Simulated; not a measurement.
Consider a 16-atom cell of (Ru,Os)Si started in the FeSi (B20) type structure, site fractions Ru 0.875, Os 0.125, short-range order -0.14 in the first shell of the mixed sites (0 is random, a negative value favours unlike neighbours), space group R3 at the end, an ordered arrangement that its symmetry holds. Its start:

```yaml
crystal:
  lattice:
    - [4.72621, 0.00003, 4.72648]
    - [0.00579, 4.72102, 4.72073]
    - [0.00018, -4.72656, 4.72627]
  atoms:
    - { symbol: Ru, position: [0.86012, 0.06960, 0.43094] }
    - { symbol: Ru, position: [0.86047, 0.56979, 0.92979] }
    - { symbol: Ru, position: [0.63935, 0.29096, 0.93034] }
    - { symbol: Os, position: [0.63906, 0.79141, 0.43048] }
    - { symbol: Ru, position: [0.36002, 0.56974, 0.70975] }
    - { symbol: Ru, position: [0.36136, 0.06954, 0.20894] }
    - { symbol: Ru, position: [0.13940, 0.06953, 0.92967] }
    - { symbol: Ru, position: [0.14000, 0.56973, 0.43021] }
    - { symbol: Si, position: [0.15932, 0.42008, 0.07868] }
    - { symbol: Si, position: [0.15770, 0.92060, 0.57945] }
    - { symbol: Si, position: [0.34045, 0.23932, 0.57977] }
    - { symbol: Si, position: [0.34123, 0.73815, 0.07938] }
    - { symbol: Si, position: [0.65884, 0.92065, 0.76285] }
    - { symbol: Si, position: [0.65860, 0.42012, 0.26199] }
    - { symbol: Si, position: [0.84187, 0.42012, 0.57944] }
    - { symbol: Si, position: [0.84220, 0.92065, 0.07834] }
```

The mixing enthalpy is taken against the end members in the FeSi (B20) type type (which need not be the stable form of RuSi and OsSi), relaxed in the same cell and mesh.

Level of theory: PBE (plane waves to 420 eV, PAW). No spin–orbit coupling; the runs are not spin-polarised. Its k-point mesh 7×6×6, Fermi–Dirac width 0.05 eV.

```tsv
end member	weight	volume per atom (Å³)
RuSi	0.875	13.27
OsSi	0.125	13.73
```

Task: Predict the alloy's volume, bond lengths and mixing enthalpy.

Result: volume per atom: 13.33 Å³
Ru–Si bonds: 2.548 Å on average, from 2.383 to 2.741 (49)
Os–Si bonds: 2.555 Å on average, from 2.402 to 2.724 (7)
mixing enthalpy per site of the mixed sublattice: -5 meV
departure of the mean lattice parameter from Vegard's line: under 0.15 %, inside the noise of the relaxations
